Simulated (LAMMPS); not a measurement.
Melts of Cu (fcc) cooled to 300 K at several rates.

All values are model results, not measurements: classical MD, pair style bop, file AlCu.bop.table (LAMMPS).

```tsv
cooling rate (K/s)	energy above the crystal	state	density	coordination number	rough cost
3e+12	0.000 eV/atom	crystallised	8.89 g/cm³ (one sample)	12.0 (counted to 3.06 Å)	26 core-minutes
1e+13	0.061 eV/atom	crystallised	8.87 g/cm³ (one sample)	12.8 (counted to 3.18 Å)	11 core-minutes
1e+14	0.040 eV/atom	crystallised	8.85 g/cm³ (one sample)	12.0 (counted to 3.14 Å)	3 core-minutes
```

Costs are rough and include melting and analysis.

Caution: the periodic cell holds only 108 atoms and keeps the atom count and shape of the starting crystal, which eases freezing, so these runs don't show that bulk Cu would crystallise at such rates. "Crystallised" means ordered, not perfect fcc: only the slowest run got back to the fcc crystal's energy, and the sample with coordination number 12.8 isn't fcc. With one run per rate, the order of the two faster runs in energy is no trend.
